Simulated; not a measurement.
For GaSb (model structure, started from the WC type, P-6m2, No. 187, 2 atoms in the cell), PBEsol (PAW) gives:

```
Property                   Result
-------------------  ------------
lattice parameter a       3.877 Å
c axis length             3.637 Å
bulk modulus B0          47.3 GPa
cohesive energy      3.00 eV/atom
```

Question: What does r²SCAN (PAW) give for the same quantities?

Answer: 
- lattice constant a: 4.014 Å (grows by 3.5 %)
- lattice parameter c: 3.532 Å (shrinks by 2.9 %)
- bulk modulus: 46.7 GPa (shrinks by 1.3 %)
- cohesive energy: 2.55 eV/atom (falls by 0.45 eV/atom)

Changes are worked out from the printed values.

Unless a cell is named, each level is at its own relaxed cell (PBEsol 23.68, r²SCAN 24.64 Å³/atom).

Levels without +SOC leave out spin–orbit coupling, which shifts energies and cells of such heavy elements.

Caveats: the bulk modulus is −V dP/dV from two relaxed cells at ±2 % in volume (PBEsol, r²SCAN). The program's density-functional and Hartree–Fock values are scalar-relativistic unless marked +SOC, with PAW data made under PBE.

A model structure was made by putting elements into a prototype or built by hand; it is no filed structure, need not be a known phase, and can be a saddle point held by its symmetry.
